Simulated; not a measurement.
GeSe₂ (I-42d, No. 122; start mp-10074), treated with G0W0@PBEsol (plane waves, hard PAW, contour deformation).

The cell is the one relaxed with PBEsol. Conventional cell: a = 5.8004 Å, b = 5.8004 Å, c = 9.5880 Å, α = 90.00°, β = 90.00°, γ = 90.00°.

The quasiparticle gap at Γ at a fixed k mesh 2×2×2:

```tsv
response cutoff	value (eV)
105 eV, 724 empty bands	2.548
140 eV, 1115 empty bands	2.543
175 eV, 1558 empty bands	2.538
210 eV, 2048 empty bands	2.535
```

Task: Taking the value to converge with the response cutoff E as E^(−3/2), extrapolate from the last two rows.

Result: With y = y∞ + c/w and weights w = 2315 and 3043 for the last two rows, y∞ = (w2 y2 − w1 y1)/(w2 − w1) = (3043 × 2.535 − 2315 × 2.538)/728 = 2.525 eV, which lies 0.010 beyond the last row. Successive pairs of rows give 2.534, 2.525, 2.525. Rounding in the table is magnified in these limits, so the agreement of the last two doesn't show that they have settled. The limit also hangs on the law assumed, so its last digits aren't firm.

The other settings are not extrapolated, so this is the limit in one setting alone.

The smallest gap on this mesh is 2.25 eV at the highest cutoff. It is indirect, from the valence top at Γ to a conduction bottom at another k-point.

Spin–orbit coupling is not included.

Note: filled d or f shells below the valence bands can shift G0W0 gaps through exchange with them, which wasn't tested here.

A start named mp-… is a Materials Project structure, which can be a computed phase never made.

The program is a code for electronic structure.
